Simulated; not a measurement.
A structure of Ir 3C slid on a slip plane off equilibrium:

```xyz
9
Lattice="2.7377 0.0000 0.0000 -1.3688 2.3709 0.0000 1.0951 0.0000 20.1178" Properties=species:S:1:pos:R:3 pbc="T T T"
Ir     0.0000     0.0000     0.0000
Ir     0.0000     1.5806     2.2353
Ir     0.0000     3.1612     4.4706
Ir     0.0000     0.0000     6.7059
Ir     0.0000     1.5806     8.9412
Ir     0.0000     3.1612    11.1766
Ir     0.0000     0.0000    13.4119
Ir     0.0000     1.5806    15.6472
Ir     0.0000     3.1612    17.8825
```

Level of theory: PBE (plane waves to 420 eV, PAW). Scalar-relativistic, without spin–orbit coupling. Its k-point mesh 27×27×5, Fermi–Dirac width 0.1 eV.

Q: What forces act on the atoms (eV/Å, in the order given)?

A: 
```csv
atom,Fx,Fy,Fz
Ir1,-0.283,-0.968,2.748
Ir2,-0.084,-0.049,0.033
Ir3,-0.032,-0.089,-0.009
Ir4,0.007,0.021,-0.017
Ir5,0.000,0.000,0.000
Ir6,-0.007,-0.021,0.017
Ir7,0.032,0.089,0.009
Ir8,0.084,0.049,-0.033
Ir9,0.283,0.968,-2.748
```
